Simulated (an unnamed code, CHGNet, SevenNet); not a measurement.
ZrMo₂ (Fd-3m, No. 227): equilibrium lattice constant a by level of theory

No measured value is used here.

```json
[
 {"level (code)": "CHGNet 0.3.0", "value (Å)": "7.628"},
 {"level (code)": "SevenNet-0", "value (Å)": "7.627"},
 {"level (code)": "SevenNet-l3i5", "value (Å)": "7.630"},
 {"level (code)": "LDA (unnamed code)", "value (Å)": "7.481"},
 {"level (code)": "PBE (unnamed code)", "value (Å)": "7.610"},
 {"level (code)": "PBEsol (unnamed code)", "value (Å)": "7.532"},
 {"level (code)": "PBE-D3(BJ) (unnamed code)", "value (Å)": "7.533"}
]
```

CHGNet 0.3.0, SevenNet-0, SevenNet-l3i5, LDA, PBE, PBEsol, PBE-D3(BJ): the relaxation could not lower the start's symmetry, so the cell can be a saddle point above a distorted one. The unnamed code's density-functional and Hartree–Fock values are scalar-relativistic unless marked +SOC, with PAW data made under PBE.

Machine-learned potentials (CHGNet 0.3.0, SevenNet-0, SevenNet-l3i5) are trained on DFT data: a solid inside that data is no test of them.

The unnamed code is a quantum-chemistry and plane-wave program.
